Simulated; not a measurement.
**Step by step: energy of the reaction between neutral defects in HfO2 (P2₁/c)**

Subject: the energy of the reaction between neutral defects in HfO2 (P2₁/c). Reaction: cell B + cell C → cell A + 32 HfO2 (P2₁/c). The sign is products less reactants.

A: a supercell of 96 sites of HfO2 (P2₁/c) with one empty O site amid 4 Hf; two empty O sites amid 3 Hf; Al on a Hf site (3 O at 1.83–1.92 Å); Al on a Hf site (5 O at 1.85–2.06 Å); O off the lattice sites (1 Al at 1.86 Å and 2 Hf at 2.03–2.44 Å); the closest two of these centres are 1.0 Å apart, the farthest 6.2 Å; spin state with PBE: run without spin.

B: a supercell of 96 sites of HfO2 (P2₁/c) with one empty O site amid 3 Hf; spin state with PBE: run without spin.

C: a supercell of 96 sites of HfO2 (P2₁/c) with one empty O site amid 3 Hf; Al on a Hf site (6 O at 1.88–2.20 Å); Al on a Hf site (5 O at 1.87–2.10 Å); the closest two of these centres are 5.8 Å apart, the farthest 7.6 Å; spin state with PBE: run without spin.

Method: PAW, neutral cells at 0 K with nuclei at rest, on structures from PBE. The program runs with its default PAW set. Other levels take these structures. The lattices are those relaxed with PBE, so at other levels the solids can be strained, which adds to the spread. Larger cells are relaxed from a start prepared with the learned potential CHGNet till forces fall under 0.03 eV/Å, which some starts already meet. A dispersion term (D3(BJ), or D4 for r2SCAN) was computed beside these levels and is taken off wherever the name lacks it. The PAW files were made for PBE and serve at the other functionals too. Space groups of crystals are read within 0.01 Å. Spin-orbit coupling is left out.

Total energies of the cells in eV, at zero smearing width. They compare only within one column; the weights balance every element.

```tsv
cell	atoms	weight	PBE	r2SCAN+D4
A: HfO2:2 Al_Hf + O_i + 3 V_O	94	+1	-508060.73238	-508517.50559
B: HfO2:V_O	95	−1	-539002.47003	-539479.15999
C: HfO2:2 Al_Hf + V_O	95	−1	-508630.82419	-509089.17984
HfO2 (P2₁/c)	96	+1	-539573.75982	-540052.15789
```

PBE: (-508060.73238) − (-539002.47003) − (-508630.82419) + (-539573.75982) = -1.198 eV.

r2SCAN+D4: (-508517.50559) − (-539479.15999) − (-509089.17984) + (-540052.15789) = -1.324 eV.

What follows from the PBE value: Per mole of the reaction as written, -1.198 eV × 96.485 = -115.6 kJ.
